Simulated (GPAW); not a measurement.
A self-consistent single point of Sr (Fm-3m, 1 atom in the cell) with GPAW.

Method: PBE, GPAW PAW datasets PBE (gpaw-data 1.0.1) (plane waves; GPAW).

```yaml
crystal:
  lattice:
    - [0.00000, 3.03088, 3.03088]
    - [3.03088, 0.00000, 3.03088]
    - [3.03088, 3.03088, 0.00000]
  atoms:
    - { symbol: Sr, position: [0.00000, 0.00000, 0.00000] }
```

Reference input (self-consistent single point, DFT PBE, plane waves, GPAW PAW datasets PBE (gpaw-data 1.0.1)): mode = pw; ecut = 600 eV; xc = PBE; kpts = 7 7 7; mesh shift (steps) = 0 0 0; occupations.name = fermi-dirac; occupations.width = 0.1 eV; nbands = -7; convergence.forces = 0.001 eV/Å; symmetry.symmorphic = false; symmetry.tolerance = 0.0005; maxiter = 100. This run's input differs from it in these lines:

```diff
@@ -13,3 +13,3 @@
             xc='PBE',
-            kpts=(7, 7, 7),
+            kpts=(10, 10, 10),
             occupations=FermiDirac(0.1),
```

Output (repeated stretches shortened):

```
     iter     time        total  log10-change:
                         energy   eigst   dens  force
iter:   1 --:--:--    -1.648915
iter:   2 --:--:--    -1.718515   -1.18  -1.59
iter:   3 --:--:--    -1.713728   -2.34  -1.59
iter:   4 --:--:--    -1.683130   -2.25  -1.62
iter:   5 --:--:--    -1.684030   -3.62  -2.11
iter:   6 --:--:--    -1.683132c  -3.93  -2.14
iter:   7 --:--:--    -1.683792c  -4.32  -2.32
iter:   8 --:--:--    -1.683799c  -5.44  -3.27
iter:   9 --:--:--    -1.683750c  -5.57  -3.20
iter:  10 --:--:--    -1.683750c  -7.11  -3.82
iter:  11 --:--:--    -1.683750c  -8.21c -4.72c
iter:  12 --:--:--    -1.683750c  -8.73c -4.73c -23.79c
Converged after 12 iterations.

Dipole moment: (-0.000000, 0.000000, 0.000000) |e|*Ang

Energy contributions relative to reference atoms: (reference = -86496.770008)

Kinetic:         -1.094935
Potential:       +2.562535
External:        +0.000000
XC:              -3.021925
Entropy (-ST):   -0.042884
Local:           -0.107982
SIC:             +0.000000
--------------------------
Free energy:     -1.705192
Extrapolated:    -1.683750

Showing only first 2 kpts
 Kpt  Band  Eigenvalues  Occupancy
  0     3    -15.02639    2.00000
  0     4      0.00132    2.00000
  0     5      5.61860    0.00000
  0     6      5.90455    0.00000

  1     3    -15.02421    2.00000
  1     4     -0.10419    2.00000
  1     5      5.77301    0.00000
  1     6      5.85840    0.00000

Fermi level: 3.46844

No gap
No difference between direct/indirect transitions
Energy (eV): -1.68375

Forces in eV/Ang:
  0 Sr   -0.00000   -0.00000   -0.00000

Stress tensor:
     0.000509     0.000000     0.000000
     0.000000     0.000509     0.000000
     0.000000     0.000000     0.000509
Stress (GPa, Voigt): [0.0815 0.0815 0.0815 0.     0.     0.    ]
```

The run converged in 12 iterations. With kpts given as three even numbers, GPAW's mesh misses Gamma, so this run's mesh is also shifted by half a step along each axis, while the reference's 7 7 7 mesh contains Gamma. GPAW prints stress with tension positive. Against the reference run the free energy rises by 3.6 meV/atom and the pressure stays at -0.08 GPa. The full log also holds: “Note: your k-points are not as symmetric as your crystal!”.

The starting cell has typed, rounded lattice constants, without a prior relaxation at this level. Its lattice was rescaled by up to half a per cent.
